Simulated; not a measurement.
**AlN: response to strain**

The reference is AlN in the wurtzite structure (space group P6_3mc, No. 186).

```xyz
4
Lattice="3.1302 0.0000 0.0000 -1.5651 2.7109 0.0000 0.0000 0.0000 5.0180" Properties=species:S:1:pos:R:3 pbc="T T T"
Al     0.0000     1.8072     0.0012
Al     1.5651     0.9036     2.5102
N      0.0000     1.8072     1.9157
N      1.5651     0.9036     4.4247
```

Cartesian axes are those of the cell as printed.

Strains are applied to the cell and any free atomic positions relax.

All numbers come from PBE (plane waves to 420 eV, PAW, without spin-orbit coupling).

Candidates:
(a) uniaxial strain ε_xx = −3.00 %
(b) uniaxial strain ε_xx = −1.80 %
(c) uniaxial strain ε_xx = −0.60 %

Notes on the quantities. energy relative to the base: free energy F.

Question: Order them by energy relative to the base, lowest first.

Answer: (c) uniaxial strain ε_xx = −0.60 % (+0.5 meV/atom), (b) uniaxial strain ε_xx = −1.80 % (+4.1 meV/atom), (a) uniaxial strain ε_xx = −3.00 % (+12 meV/atom)

No phonon test of stability was made.

The program is a first-principles code.
